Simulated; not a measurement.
HfN: response to strain

Take HfN in the rock salt structure (space group Fm-3m, No. 225; a = 4.526 Å; relaxed with 0.1 eV smearing) as the base.

Strains are applied to the cell and any free atomic positions relax.

Method: r2SCAN, no SOC.

Candidates:
(a) isotropic strain −0.50 %
(b) isotropic strain −1.00 %
(c) isotropic strain −1.50 %
(d) isotropic strain −3.00 %
(e) isotropic strain −2.50 %

Notes on the quantities. energy relative to the base: free energy F.

Question: Order them by energy relative to the base, highest first.

Answer: (d) isotropic strain −3.00 % (+91 meV/atom), (e) isotropic strain −2.50 % (+62 meV/atom), (c) isotropic strain −1.50 % (+22 meV/atom), (b) isotropic strain −1.00 % (+9.5 meV/atom), (a) isotropic strain −0.50 % (+2.3 meV/atom)

Whether these cells are dynamically stable was not tested. All final runs are without spin polarisation. An odd electron count without spin: HfN.
